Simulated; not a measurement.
GaAs under load (space group F-43m), r2SCAN with spin-orbit coupling, rigid bands run with an electronic-structure code. Condition of this run: hydrostatic pressure 5 GPa (the target of the relaxation). Band gap 1.35 eV, N_c = 1.10e18 cm⁻³ and N_v = 1.13e19 cm⁻³ at 300 K, conductivity masses of 0.113 mₑ (electrons) and 0.373 mₑ (holes). Take k_BT = 0.02585 eV.

Question: Find the intrinsic carrier density and the intrinsic Fermi level.

Answer: n_i = √(N_c N_v) exp(−E_g/2k_BT) = 3.53e18 × exp(−26.11) = 1.6e7 cm⁻³. The level lies (k_BT/2) ln(N_v/N_c) = 30 meV from mid-gap (positive towards the conduction band). Each 0.1 eV added to the gap lowers n_i by a factor of 6.9.

Question: A film of it is 5 nm thick. Estimate the confinement energies in an infinite well.

Answer: ħ²π²/(2m t²) = 0.376 eV·nm²/(m/mₑ × t²) gives 133 meV for electrons and 40.3 meV for holes, so the gap would widen to about 1.52 eV. Finite barriers and nonparabolic bands lower this, and with several valleys or bands the heaviest mass along the normal sets the lowest level, not this average.

Question: What thermal injection velocity √(2k_BT/πm) limits a ballistic channel?

Answer: 1.60e7 cm/s for electrons and 8.81e6 cm/s for holes, a ratio of √(m_h/m_e) = 1.82, for dilute carriers.

Rigid bands with the computed gap; masses take one relaxation time for all states.
